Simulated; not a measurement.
Starting structure for the (101) surface of NbP in its 1x1 cell (cut with top plane P, bottom plane P), spacing of the two topmost planes 1.07 Å in the ideal cut.

```xyz
16
Lattice="3.3469 0.0000 0.0000 1.6735 5.9545 0.0000 0.0000 0.0000 28.5000" Properties=species:S:1:pos:R:3 pbc="T T T"
P      1.6735     3.6481     8.2274
Nb     3.3469     5.4846     8.7652
Nb     3.3469     2.2721     9.5682
P      1.6735     5.9199    10.6364
P      1.6735     2.7075    11.4395
Nb     3.3469     4.5439    11.9773
Nb     3.3469     1.3315    12.7803
P      1.6735     4.9793    13.8485
P      1.6735     1.7668    14.6515
Nb     3.3469     3.6033    15.1893
Nb     3.3469     0.3909    15.9923
P      1.6735     4.0386    17.0605
P      1.6735     0.8262    17.8636
Nb     3.3469     2.6627    18.4013
Nb     1.6735     5.4048    19.2044
P      1.6735     3.0980    20.2726
```

The numbers are results of PBE (plane waves to 420 eV, PAW), not measurements.

Model: 16-atom slab, Nb8P8, 12.0 Å thick at the start, 12x7x1 mesh, Fermi-Dirac 0.1 eV, dipole correction, all atoms relaxed; held to the part of the start's symmetry that mesh and held atoms allow; no spin, no spin-orbit, no U.

Q: Which atoms move most when this structure relaxes, how far, and what energy is gained?

A: the energy falls by 0.30 eV. Moves over a fifth of the largest (Å, atoms counted from 1):

```
atom    Δx     Δy     Δz
----  ----  -----  -----
P16   0.00   0.23   0.03
Nb15  0.00  -0.04  -0.13
Nb2   0.00  -0.08   0.07
P1    0.00  -0.01   0.09
Nb14  0.00   0.05   0.05
```

Path of the relaxation:

```json
[
 {"step": "1", "E − E_final (eV)": "0.303", "largest force component (eV/Å)": "1.362"},
 {"step": "2", "E − E_final (eV)": "0.058", "largest force component (eV/Å)": "0.640"},
 {"step": "3", "E − E_final (eV)": "0.003", "largest force component (eV/Å)": "0.086"},
 {"step": "4", "E − E_final (eV)": "0.000", "largest force component (eV/Å)": "0.036"},
 {"step": "5", "E − E_final (eV)": "0.000", "largest force component (eV/Å)": "0.009"}
]
```
